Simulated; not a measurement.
**Si3Ru2 (Pbcn, No. 60): band gap by level of theory**

No measured value is used here.

```json
[
 {"level (code)": "LDA", "value (eV)": "0.53"},
 {"level (code)": "PBEsol", "value (eV)": "0.54"},
 {"level (code)": "r²SCAN", "value (eV)": "0.66"},
 {"level (code)": "r²SCAN-D4", "value (eV)": "0.67"},
 {"level (code)": "r²SCAN+rVV10", "value (eV)": "0.66"}
]
```

Computed values are for a static lattice. Levels without +SOC have no spin–orbit coupling; where heavier elements are present it shifts gaps, mostly down, and can invert bands.  r²SCAN-D4: the gap is read on the k mesh or supercell of the run alone and can be too large. r²SCAN-D4: the relaxation could not lower the start's symmetry, so the cell can be a saddle point above a distorted one. Each level is taken at its own relaxed cell. Cutoffs and k meshes differ between the levels. The program's density-functional and Hartree–Fock values are scalar-relativistic unless marked +SOC, with PAW data made under PBE.

The program is an electronic-structure code.
